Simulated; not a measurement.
A 64-atom cell of Sn on the P site in zinc-blende GaP, charge −1, off equilibrium (a step of a relaxation). Computed with PBE, PAW (plane waves to 420 eV). 2×2×2 shifted k-points, no spin polarisation. The relaxation began from host sites, with small random moves. Other starts of this defect can end lower.

```
64
Lattice="11.015 0.000 0.000 0.000 0.000 -11.015 0.000 11.015 0.000" Properties=species:S:1:pos:R:3 pbc="T T T"
Ga     0.005     0.004     0.012
Ga    -0.089     2.629    -2.828
Ga     2.846     2.690     0.112
Ga     2.750     0.003    -2.765
Sn     1.383     4.120    -1.402
P      1.371     1.323    -4.177
P      4.168     1.338    -1.370
P      4.171     4.146    -4.175
Ga    -0.074     5.573     0.083
Ga     0.007     8.253    -2.772
Ga     2.748     8.263     0.014
Ga     2.858     5.632    -2.826
P      1.367     9.636    -1.376
P      1.395     6.932    -4.172
P      4.183     6.938    -1.386
P      4.138     9.641    -4.133
Ga    -0.010    -0.028    -5.540
Ga     0.000     2.747    -8.257
Ga     2.751     2.738    -5.505
Ga     2.772    -0.024    -8.243
P      1.376     4.129    -6.876
P      1.385     1.329    -9.589
P      4.138     1.374    -6.883
P      4.185     4.123    -9.577
Ga    -0.010     5.500    -5.495
Ga    -0.013     8.282    -8.239
Ga     2.772     8.280    -5.532
Ga     2.754     5.517    -8.264
P      1.383     9.630    -6.893
P      1.374     6.923    -9.594
P      4.137     6.880    -6.881
P      4.144     9.641    -9.641
Ga     5.518    -0.001    -0.010
Ga     5.502     2.765    -2.756
Ga     8.273     2.745    -0.005
Ga     8.221    -0.032    -2.768
P      6.896     4.127    -1.382
P      6.875     1.378    -4.133
P      9.588     1.317    -1.387
P      9.594     4.116    -4.163
Ga     5.517     5.514    -0.007
Ga     5.541     8.285    -2.773
Ga     8.245     8.271     0.010
Ga     8.284     5.514    -2.758
P      6.883     9.633    -1.367
P      6.899     6.881    -4.138
P      9.598     6.926    -1.375
P      9.641     9.639    -4.134
Ga     5.508     0.001    -5.508
Ga     5.536     2.747    -8.249
Ga     8.240     2.744    -5.528
Ga     8.262    -0.004    -8.260
P      6.886     4.128    -6.888
P      6.896     1.370    -9.640
P      9.632     1.376    -6.883
P      9.589     4.144    -9.585
Ga     5.526     5.504    -5.518
Ga     5.507     8.264    -8.256
Ga     8.269     8.264    -5.505
Ga     8.241     5.517    -8.236
P      6.887     9.636    -6.884
P      6.872     6.889    -9.631
P      9.636     6.887    -6.879
P      9.635     9.637    -9.642
```

Which atoms (counted from 1) feel the largest forces, and how much energy is released by the end of this relaxation?


```json
[
 {"atom": "Ga12", "Fx": "-0.17", "Fy": "-0.33", "Fz": "-0.02", "size (eV/Å)": "0.38"},
 {"atom": "Ga3", "Fx": "-0.13", "Fy": "-0.03", "Fz": "-0.23", "size (eV/Å)": "0.27"},
 {"atom": "Ga2", "Fx": "0.07", "Fy": "0.23", "Fz": "-0.04", "size (eV/Å)": "0.25"}
]
```
Relaxation lowers the energy by 0.058 eV.
